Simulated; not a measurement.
Consider a 32-atom cell of (Al,Ge)(As,Ge) started in the zinc blende structure, site fractions Al 0.500, Ge 0.500, As 0.500, Ge 0.500, short-range order -0.04 among the nearest mixed sites of the first mixed sublattice (0 is random, a negative value favours unlike neighbours), space group P1 at the end. Its start:

```xyz
32
Lattice="-5.7620 5.7627 5.7623 5.7618 -5.7618 5.7612 5.7606 5.7604 -5.7614" Properties=species:S:1:pos:R:3 pbc="T T T"
Ge     5.7949     2.9243    -2.9152
Ge     5.8147    -0.0036     0.0040
Al     5.7798    -2.9144     2.8709
Ge     2.8513     5.7361    -2.9082
Ge    -0.0058    -0.0502     0.0034
Ge     2.8697     2.9237    -0.0276
Al     2.8879    -0.0101     2.9058
Al     5.7552     2.8674     2.8896
Al     2.8771    -2.9109     5.7404
Ge     0.0340     5.7988    -0.0199
Ge     0.0045     2.9300     2.9007
Al     2.8843     5.7543     2.8806
Al     0.0068    -0.0118     5.7616
Al     2.8661     2.8587     5.7779
Al    -2.8889     5.7778     2.8825
Ge    -2.9405     2.8849     5.7631
Ge     1.4244    -1.4605     4.3171
Ge     7.1993     1.4227     1.4489
Ge     1.4333     4.3436    -1.4413
As    -1.4577     1.4344     4.3318
As     1.4519     1.4338     1.4377
As     4.3464     4.3400     1.4722
Ge     4.3349     1.4275     4.3469
Ge    -4.3266     4.3300     4.3363
As    -1.4658     4.3409     1.4089
Ge     1.4236     7.2096     1.4461
Ge     1.4320     4.3215     4.3294
As     4.3217    -4.3152     4.3000
As     1.4348     1.4232     7.1936
Ge     4.3187     4.3284    -4.3047
As     4.3370     1.4494    -1.4570
As     4.3252    -1.4496     1.4692
```

The mixing enthalpy is taken against the end members in the zinc blende type, relaxed in the same cell and mesh.

Method: PBE (plane waves to 420 eV, PAW). Spin–orbit coupling is left out; PBE gaps are too small against experiment. Its k-point mesh 3×3×3, Fermi–Dirac width 0.01 eV.

```tsv
end member	weight	volume per atom (Å³)	PBE gap (eV)
AlAs	0.500	23.52	1.51
Ge	0.500	23.89	0.00
```

Q: Predict the alloy's volume, bond lengths, mixing enthalpy and gap.

A: 
| Property | Result |
|---|---|
| volume per atom | 24.13 Å³ |
| Ge–Ge bonds (within 1.22 times the sum of covalent radii) | 2.491 Å on average, from 2.435 to 2.532 (17) |
| Al–As bonds (within 1.22 times the sum of covalent radii) | 2.510 Å on average, from 2.453 to 2.557 (17) |
| As–Ge bonds (within 1.22 times the sum of covalent radii) | 2.534 Å on average, from 2.491 to 2.565 (15) |
| Al–Ge bonds (within 1.22 times the sum of covalent radii) | 2.482 Å on average, from 2.454 to 2.524 (15) |
| mixing enthalpy per site of the first mixed sublattice | 280 meV |
| departure of the mean lattice parameter from Vegard's line | +0.6 % |
| PBE gap over the mesh and listed points off it | closed or nearly so |
